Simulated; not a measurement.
Starting structure for Cl on the 1x1 (111) surface of fcc Ni, ferromagnetic, one in a 2x1 cell, started at the site 'hollow Ni-Ni-Ni over Ni at depth 4.0 Å'.

```yaml
crystal:
  lattice:
    - [4.97715, 0.00000, 0.00000]
    - [-1.24429, 2.15517, 0.00000]
    - [0.00000, 0.00000, 25.50000]
  atoms:
    - { symbol: Ni, position: [0.16667, 0.66667, 0.38155] }
    - { symbol: Ni, position: [0.66667, 0.66667, 0.38155] }
    - { symbol: Ni, position: [0.33333, 0.33333, 0.46024] }
    - { symbol: Ni, position: [0.83333, 0.33333, 0.46024] }
    - { symbol: Ni, position: [0.00000, 0.00000, 0.53976] }
    - { symbol: Ni, position: [0.50000, 0.00000, 0.53976] }
    - { symbol: Ni, position: [0.16667, 0.66667, 0.61845] }
    - { symbol: Ni, position: [0.66667, 0.66667, 0.61845] }
    - { symbol: Cl, position: [0.33333, 0.33333, 0.68982] }
```

Computed with PBE (plane waves to 420 eV, PAW).

Model: 9-atom slab, 6.0 Å thick at the start under the adsorbate (thin: gaps and levels are the slab's own), 7x14x1 mesh, Fermi-Dirac 0.1 eV, dipole correction, 4 atoms held, the rest relaxed; symmetry of the start imposed; spin-polarised, no spin-orbit, no U, no dispersion correction. Held atoms (counted from 1): 1, 2, 3, 4.

### Question
Which atoms move most when this structure relaxes, how far, and what energy is gained?

### Answer
the energy falls by 0.050 eV. The run ends with a moment of 5.3 μB a cell. At the end it is bonded to 3 Ni. In PBE it is, or lies within 0.03 eV of, the lowest of the starts that converged. Moves over a fifth of the largest (Å, atoms counted from 1):

| atom | Δx | Δy | Δz |
|---|---|---|---|
| Cl9 | 0.20 | 0.11 | 0.11 |

Path of the relaxation:

```
step  E − E_final (eV)  largest force component (eV/Å)
----  ----------------  ------------------------------
1                0.050                           0.455
2                0.031                           0.325
3                0.003                           0.107
4                0.000                           0.054
5                0.000                           0.028
```
